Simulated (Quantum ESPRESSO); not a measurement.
Input and output of a self-consistent single point for Tl (P6_3/mmc, 4 atoms in the cell) (Quantum ESPRESSO).

Method: PBE, PseudoDojo standard norm-conserving (PBE) pseudopotentials (plane waves; Quantum ESPRESSO).

```
CELL_PARAMETERS angstrom
      3.50864     0.00000     0.00000
     -1.75432     3.03857     0.00000
      0.00000     0.00000    11.26560
ATOMIC_POSITIONS crystal
  Tl 0.00000 0.00000 0.00000
  Tl 0.00000 0.00000 0.50000
  Tl 0.33333 0.66667 0.25000
  Tl 0.66667 0.33333 0.75000
```

Reference input (self-consistent single point, DFT, PBE, plane waves, PseudoDojo standard norm-conserving (PBE) pseudopotentials): ecutwfc = 65 Ry; occupations = smearing; smearing = marzari-vanderbilt; degauss = 0.0036749 Ry; potentials = {Tl: Tl.upf}; K_POINTS = automatic 9 9 3 0 0 0; conv_thr = 1e-10 Ry. This run's input differs from it in these lines:

```diff
@@ -18,2 +18,3 @@
  degauss = 0.0036749,
+ nbnd = 26,
 /
```

The program printed (abridged):

```
     Self-consistent Calculation

     iteration #  1     ecut=    65.00 Ry     beta= 0.70

     Threshold (ethr) on eigenvalues was too large:
     Diagonalizing with lowered threshold

     total energy              =    -484.44533249 Ry
     estimated scf accuracy    <       0.02134384 Ry

     iteration #  2     ecut=    65.00 Ry     beta= 0.70

     total energy              =    -484.45068250 Ry
     estimated scf accuracy    <       0.00200412 Ry

     iteration #  3     ecut=    65.00 Ry     beta= 0.70

     total energy              =    -484.45109042 Ry
     estimated scf accuracy    <       0.00012968 Ry

   [... 5 blocks of this kind left out ...]

     iteration #  9     ecut=    65.00 Ry     beta= 0.70

     total energy              =    -484.45116332 Ry
     estimated scf accuracy    <          2.8E-10 Ry

     iteration # 10     ecut=    65.00 Ry     beta= 0.70
     End of self-consistent calculation

     the Fermi energy is    13.6196 ev

!    total energy              =    -484.45116332 Ry
     estimated scf accuracy    <          3.8E-11 Ry
     smearing contrib. (-TS)   =       0.00000000 Ry
     internal energy E=F+TS    =    -484.45116332 Ry

     convergence has been achieved in  10 iterations

     Forces acting on atoms (cartesian axes, Ry/au):

     atom    1 type  1   force =     0.00000000    0.00000000    0.00000000
   [... zero for the other atoms too ...]

     Total force =     0.000000     Total SCF correction =     0.000000

          total   stress  (Ry/bohr**3)                   (kbar)     P=       37.64
   0.00021718   0.00000000   0.00000000           31.95        0.00        0.00
   0.00000000   0.00021718   0.00000000            0.00       31.95        0.00
   0.00000000   0.00000000   0.00033333            0.00        0.00       49.03

   JOB DONE.
```

The run converged in 10 iterations. Against the reference run the free energy goes up by 347 meV/atom and the pressure goes from 0.99 to 3.76 GPa. The 26 bands just hold the cell's 52 electrons, so every band is filled at every k-point, as in an insulator. Tl is a metal and needs further, partly filled bands, so this run's energy, Fermi level and pressure are artefacts of too few bands, although it converged. The full log also holds: “c_bands:  1 eigenvalues not converged”.

The starting cell comes from a database of computed structures (which also holds hypothetical and non-ambient phases and stackings), without a prior relaxation at this level. Spin-orbit coupling is off. The pressure of this run says nothing about the equilibrium volume; the reference run's 0.99 GPa is the one to go by.

Cost on one core of a shared machine: roughly 90 s.
